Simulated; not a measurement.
Subject: the energy change from cell B to cell A (1 O replaced by F, in a slab cell with four atoms a plane). Reaction: cell B + 1/2 F2 (gas) → cell A + 1/2 O2 (gas). The sign is products less reactants.

Cell A: a slab of Si (diamond, Fd-3m) cut along (100), 33 atoms, square cell of 7.74 Å (59.8 Å²), symmetry Pm within 0.02 Å, 9.5 Å thick under 15 Å of vacuum, in-plane vectors held at the crystal's; planes from bottom to top: H4 | Si4H4 | Si4 × 5 | F, its two faces unlike (dipole correction applied); added, foreign or displaced atoms, above the top plane and below the bottom plane and within the planes: Si2F bound through Si to 2 Si at 2.37 Å; Si2 bound through Si to 2 Si at 2.31 Å; six times H bound to 1 Si at 1.50 Å; two times H bound to 1 Si at 1.51 Å; spin state with PBE: net moment 0.3 μB a cell, k-point mesh 3×3×1.
```xyz
33
Lattice="7.7357 0.0000 0.0000 0.0000 7.7357 0.0000 0.0000 0.0000 24.7406" Properties=species:S:1:pos:R:3 pbc="T T T"
Si    -0.0062    -0.1342     8.9263
Si    -0.0114     3.8061     8.9316
Si     3.8740    -0.1342     8.9263
Si     3.8792     3.8061     8.9316
Si     1.9339     0.2455    10.1871
Si     1.9339     4.1954    10.1808
Si     5.8018     0.1955    10.2285
Si     5.8018     4.1507    10.2356
Si     1.9339     2.2204    11.4597
Si     1.9339     6.0850    11.6279
Si     5.8018     2.1673    11.5047
Si     5.8018     6.0385    11.6832
Si     0.0101     2.1534    12.8146
Si     0.0238     6.0173    13.0498
Si     3.8577     2.1534    12.8146
Si     3.8441     6.0173    13.0498
Si     0.0488     0.3070    14.2940
Si     0.1538     4.0070    14.3156
Si     3.8190     0.3070    14.2940
Si     3.7141     4.0070    14.3156
Si     1.9339     1.0163    15.5383
Si     1.9339     3.4349    15.7751
Si     5.8018     0.9802    15.3058
Si     5.8018     3.2469    14.9645
H     -0.0413     0.4741     7.5589
H      0.0183     6.1209     8.6881
H     -0.0527     4.3139     7.5235
H      0.0017     2.3069     8.7983
H      3.9092     0.4741     7.5589
H      3.8496     6.1209     8.6881
H      3.9206     4.3139     7.5235
H      3.8661     2.3069     8.7983
F      1.9339     0.3367    17.0218
```

Cell B: a slab of Si (diamond, Fd-3m) cut along (100), 33 atoms, square cell of 7.74 Å (59.8 Å²), symmetry Pm within 0.02 Å, 9.7 Å thick under 15 Å of vacuum, in-plane vectors held at the crystal's; planes from bottom to top: H4 | Si4H4 | Si4 × 4 | Si3 | Si | O, its two faces unlike (dipole correction applied); added, foreign or displaced atoms, above the top plane and below the bottom plane and within the planes: Si2O bound through Si to 2 Si at 2.28 Å; Si2 bound through Si to 2 Si at 2.28 Å; eight times H bound to 1 Si at 1.50 Å; spin state with PBE: net moment 0.7 μB a cell, k-point mesh 3×3×1.
```
H8OSi24
1.0
    7.73573     0.00000     0.00000
    0.00000     7.73573     0.00000
    0.00000     0.00000    24.82582
Si H O
24 8 1
Cartesian
 -0.01449  -0.10344   8.94288
 -0.02468   3.79581   8.96496
  3.87249  -0.10385   8.94368
  3.88267   3.79585   8.96470
  1.92882   0.27564  10.19988
  1.92897   4.17598  10.20280
  5.79701   0.25722  10.23689
  5.79685   4.13725  10.28450
  1.92895   2.22604  11.52970
  1.92881   6.08770  11.60124
  5.79683   2.17587  11.61367
  5.79686   6.08289  11.64615
  0.03037   2.15730  12.90741
  0.01158   6.07993  12.99785
  3.82751   2.15784  12.90745
  3.84619   6.08017  12.99759
  0.13763   0.27577  14.34692
  0.04206   4.10779  14.29070
  3.72007   0.27596  14.34655
  3.81586   4.10818  14.29086
  1.92896   0.84198  15.81601
  1.92896   3.18108  15.17393
  5.79666   1.05785  14.86094
  5.79682   3.33908  15.21326
 -0.03698   0.46850   7.56016
 -0.01232   6.14389   8.75000
 -0.07151   4.33037   7.56769
 -0.01018   2.30118   8.80160
  3.89524   0.46666   7.56038
  3.87127   6.14324   8.75217
  3.93016   4.33093   7.56745
  3.86884   2.30118   8.80098
  1.92908   0.37568  17.29644
```

Reference: an isolated O2 molecule (triplet) in a box of 11 × 11 × 13 Å.

Reference: an isolated F2 molecule (singlet) in a box of 11 × 11 × 13 Å.

Plane-wave PAW calculations with the program, its default PAW set, cutoff 420 eV. The structures are at rest with PBE, within the held lattices. Neutral cells; Fermi-Dirac smearing of at most 0.05 eV in the solids, energies taken to zero width. Larger cells are relaxed from a start prepared with the learned potential CHGNet, on a coarser mesh till forces fall under 0.03 eV/Å, which some starts already meet. A dispersion term (D3(BJ), or D4 for r2SCAN) was computed beside these levels and is taken off wherever the name lacks it. Space groups of crystals are read within 0.01 Å. No zero-point or thermal terms. Cells are local rest points, mostly with their start's symmetry. No search over spin orders was made beyond those shown. No correction for cell size.

Give the value at the level PBE.

-2.23 eV, for cell B + 1/2 F2 (gas) → cell A + 1/2 O2 (gas).
